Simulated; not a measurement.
Start from CaAlSiH (space group P3m1, No. 156; a = 4.143 Å, c = 4.699 Å; a cell from a computed database, its experimental status unchecked).

(Cell as relaxed with PBE.)

Levels (PAW, earlier PAW set): PBE (420 eV, scalar-relativistic without spin-orbit coupling); r2SCAN (500 eV, no spin-orbit coupling).

Each level relaxes its own structure.

| quantity | PBE | r2SCAN |
|---|---|---|
| volume per atom | 17.46 Å³ | (withheld) |
| lattice parameter a | 7.828 bohr | (withheld) |
| lattice parameter c | 8.880 bohr | (withheld) |
| band gap | 0.36 eV | (withheld) |
| gap character | indirect, A → k = (0, 0.444, 0.143) in the run's primitive reciprocal basis | (withheld) |
| hole mass | 0.37 mₑ along k, 0.32 mₑ across | (withheld) |

### Question
Given the PBE results, estimate those of r2SCAN.

### Answer

- volume per atom, r2SCAN: 17.43 Å³
- lattice parameter a, r2SCAN: 7.796 bohr
- lattice parameter c, r2SCAN: 8.939 bohr
- band gap, r2SCAN: 0.64 eV
- gap character, r2SCAN: indirect, A → M
- hole mass, r2SCAN: 0.39 mₑ

PBE's volume per atom lies 0.03 Å³ above r2SCAN's (0.2 %); PBE's lattice parameter a lies 0.032 bohr above r2SCAN's (0.4 %); PBE's lattice parameter c lies 0.059 bohr below r2SCAN's (0.7 %); PBE's band gap lies 0.28 eV below r2SCAN's; they disagree on the gap character. Neither level is exact; r2SCAN is the comparison here, not a measurement.

Effective masses come from finite differences of ±0.01 Å⁻¹. Along k means along the line from Γ to the band edge. Stability against distortions was not tested.
